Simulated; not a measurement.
Step 4 of a relaxation of a melt-quenched model of amorphous Al28O43Zn. It is a model cell: composition and starting density were chosen by hand, and all elements were melted together.

```xyz
72
Lattice="9.5398 -0.0444 -0.0362 -0.0444 9.3368 -0.1757 -0.0362 -0.1757 8.8659" Properties=species:S:1:pos:R:3 pbc="T T T"
Al     3.1147     1.4189     8.1015
Al     8.0434     1.4276     7.9727
Al     8.8068     1.0549     3.8145
Al     6.3990     3.4016     5.6967
Al     1.8704     1.8914     5.1074
Al     4.4047     1.8644     3.5416
Al     1.6347     8.4107     3.4140
Al     7.9867     7.9823     8.0210
Al     5.0897     6.0067     5.6773
Al     0.8240     6.4788     6.7219
Al     3.2098     8.3310     5.6997
Al     3.6325     8.8430     1.6949
Al     1.7472     3.7134     2.5257
Al     6.3154     0.7318     5.8416
Al     8.2801     7.8373     4.7485
Al     2.3449     6.2291     0.6446
Al     0.7954     0.9921     1.0864
Al     8.4695     3.3435     1.1968
Al     5.3313     8.0948     3.7078
Al     5.4431     1.9943     0.7515
Al     7.1264     5.6402     3.5200
Al     2.5563     5.9607     3.7431
Al     1.2375     3.5170     7.8870
Al     6.5210     6.4500     0.7969
Al     4.4544     8.0398     8.1021
Al     9.2806     6.1087     1.8880
Al     4.4019     4.2494     8.0350
Al     9.3983     4.0375     5.0239
O      1.8567     7.0175     5.2301
O      1.3287     6.8979     2.3394
O      8.2737     6.8654     0.5860
O      5.4670     4.5717     6.6081
O      5.4092     5.1543     0.3976
O      4.2353     5.3204     4.2830
O      9.1710     2.8070     8.3911
O      1.2145     4.5918     4.0220
O      3.0748     9.1198     7.2836
O      8.8159     7.3656     6.4224
O      5.3479     2.1544     5.0002
O      0.4181     4.4722     1.4933
O      3.4534     7.6659     3.3664
O      4.4789     0.5024     0.5007
O      7.5962     4.2675     4.6915
O      6.4788     6.8426     4.8836
O      3.6944     7.4161     0.6514
O      7.5396     4.7129     2.0070
O      4.9284     8.8950     5.2974
O      7.1484     2.1654     0.5818
O      1.9806     0.0707     2.0630
O      2.8614     5.0333     2.0669
O      7.3108     2.2121     6.5102
O      9.2604     1.8812     2.2565
O      9.1220     0.0745     8.7830
O      1.9800     2.2226     0.4795
O      6.0138     6.8300     2.4936
O      0.4547     4.6929     6.6083
O      5.0200     2.8353     2.2262
O      2.6927     2.4942     3.5931
O      1.1932     6.7612     8.3704
O      6.1772     7.5236     8.4325
O      2.6825     4.5942     8.3109
O      4.5597     2.4988     8.1819
O      2.1736     2.3716     6.7772
O      0.0076     8.8953     3.8736
O      0.1068     2.2829     4.9199
O      8.6407     6.5004     3.5661
O      4.0701     6.9381     6.7034
O      7.3450     0.1211     4.4478
O      2.3776     0.2414     4.8795
O      4.9155     0.2600     2.9413
O      7.1646    -0.0113     7.2505
Zn     4.7756     4.7810     2.2688
```

These are PBE, scalar-relativistic without spin-orbit coupling (plane waves to 420 eV, PAW) values and carry that method's errors. Sampling: the zone centre alone; Fermi-Dirac width 0.02 eV; no spin polarisation.

**Question.** Predict the force on each atom.

**Answer.** 
```tsv
atom	Fx	Fy	Fz
Al1	-0.02	-0.07	-0.08
Al2	-0.03	0.06	0.12
Al3	-0.07	0.00	0.02
Al4	-0.04	0.03	0.05
Al5	0.12	-0.08	0.07
Al6	0.04	0.20	0.01
Al7	0.10	0.15	-0.01
Al8	-0.01	0.03	0.02
Al9	-0.05	0.09	-0.05
Al10	-0.04	0.06	-0.07
Al11	-0.06	0.14	0.11
Al12	-0.04	0.03	-0.10
Al13	-0.06	-0.35	-0.25
Al14	-0.01	-0.22	-0.02
Al15	0.02	-0.02	-0.05
Al16	0.00	-0.06	-0.02
Al17	0.09	0.03	-0.11
Al18	-0.23	-0.18	-0.10
Al19	-0.03	0.01	0.05
Al20	0.01	0.05	0.09
Al21	-0.11	-0.01	0.03
Al22	-0.08	0.02	0.07
Al23	-0.05	0.03	0.07
Al24	0.14	0.01	-0.09
Al25	-0.06	0.06	-0.01
Al26	-0.17	-0.07	0.03
Al27	0.07	0.12	-0.06
Al28	-0.03	0.09	0.00
O29	0.06	-0.06	0.03
O30	0.07	-0.09	-0.04
O31	0.01	0.11	0.01
O32	0.01	-0.11	0.02
O33	-0.10	-0.19	0.32
O34	-0.07	0.00	-0.04
O35	0.12	-0.04	-0.04
O36	0.06	0.10	0.01
O37	0.07	-0.05	0.01
O38	0.02	-0.03	0.00
O39	-0.05	0.09	-0.07
O40	0.22	-0.02	-0.04
O41	0.01	-0.11	0.06
O42	-0.01	0.03	0.08
O43	0.04	-0.05	0.05
O44	-0.08	-0.09	-0.14
O45	-0.01	0.00	-0.05
O46	-0.07	0.11	-0.15
O47	0.04	0.03	0.02
O48	0.15	0.06	-0.03
O49	-0.04	0.02	0.05
O50	0.36	0.01	0.04
O51	0.05	0.07	0.02
O52	0.00	0.06	-0.01
O53	-0.06	-0.05	0.00
O54	-0.19	0.00	0.08
O55	0.12	0.03	0.01
O56	-0.01	0.03	-0.03
O57	-0.04	0.16	0.03
O58	-0.04	0.07	0.03
O59	-0.02	-0.05	0.01
O60	-0.09	-0.05	0.05
O61	-0.03	0.04	0.03
O62	0.02	-0.05	-0.06
O63	-0.02	-0.01	-0.02
O64	0.03	-0.04	0.04
O65	-0.02	-0.09	-0.03
O66	0.01	0.17	0.06
O67	-0.05	-0.05	-0.04
O68	-0.01	0.04	-0.02
O69	-0.02	-0.04	-0.01
O70	0.03	-0.05	0.00
O71	0.03	0.03	-0.03
Zn72	0.10	-0.10	0.05
```
(forces in eV/Å)
